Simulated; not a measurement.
Consider Li₂S in the anti-fluorite structure (space group Fm-3m, No. 225; a = 5.6549 Å). Axes: x, y, z lie along the cube axes.

All numbers come from PBEsol, no spin-orbit coupling.

The change: the cell is compressed by 0.50 % along z with no lateral relaxation; the atoms relax in the strained cell.

Predict the stress tensor and what it implies for the stiffness.

Stress of the strained cell less that of the base (GPa, compression positive):
```
   0.10    0.00    0.00
   0.00    0.10    0.00
   0.00    0.00    0.43
```

Then −Δσ_ii/ε with ε = -0.0050 gives relaxed-ion elastic constants: C33 ≈ 86 GPa.

Stability against distortions was not tested.
